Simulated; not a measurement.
# Worked sum: adsorption energy of H2O on slab B, per molecule

This concerns the adsorption energy of H2O on slab B, per molecule. Reaction: 1/2 cell B + H2O (gas) → 1/2 cell A. Negative: the products are lower in energy.

A: a slab of TiO2 (rutile, P4₂/mnm) cut along (110), 36 atoms, rectangular cell of 2.96 × 6.57 Å (19.5 Å²), symmetry Pmmm within 0.02 Å, 18.5 Å thick under 16 Å of vacuum, in-plane vectors held at the crystal's; planes from bottom to top: H2 | O × 2 | Ti2O2 | O × 2 | Ti2O2 | O × 2 | Ti2O2 | O × 2 | Ti2O2 | O × 2 | Ti2O2 | O × 2 | H2; added, foreign or displaced atoms, above the top plane and below the bottom plane: four times H bound to 1 O at 0.97 Å; against B it holds 2 H2O more, one on each face of the 1 × 1 surface cell. Spin state of A with PBE: run without spin.

B: a slab of TiO2 (rutile, P4₂/mnm) cut along (110), 30 atoms, rectangular cell of 2.96 × 6.57 Å (19.5 Å²), symmetry Pmmm within 0.02 Å, 15.7 Å thick under 16 Å of vacuum, in-plane vectors held at the crystal's; planes from bottom to top: (O | Ti2O2 | O) × 5; all atoms within 0.5 Å of the crystal's sites, in a cell too small to show a reconstruction; spin state with PBE: run without spin.

Setting: static, neutral cells (PAW) whose structures rest at the PBE level. The program runs with its default PAW set. Larger cells are relaxed from a start prepared with the learned potential CHGNet, on a coarser mesh till forces fall under 0.03 eV/Å, which some starts already meet. A dispersion term (D3(BJ), or D4 for r2SCAN) was computed beside these levels and is taken off wherever the name lacks it. Cell A has symmetry Pmmm within 0.02 Å and got no random move, so less symmetric positions, which may lie lower, weren't tried.

Total energies of the cells in eV, at zero smearing width. They compare only within one column; the weights balance every element.

| cell | atoms | weight | PBE |
|---|---|---|---|
| A: TiO2(110) slab with 4 H | 36 | +1 | -37584.47937 |
| B: TiO2(110) slab | 30 | −1 | -36385.26516 |
| H2O (gas) | 3 | −2 | -599.22149 |

PBE: (-37584.47937) − (-36385.26516) − 2 × (-599.22149) = -0.771 eV; dividing by 2 gives -0.39 eV.

What follows from the PBE value: Per mole of the reaction as written, -0.386 eV × 96.485 = -37.2 kJ.
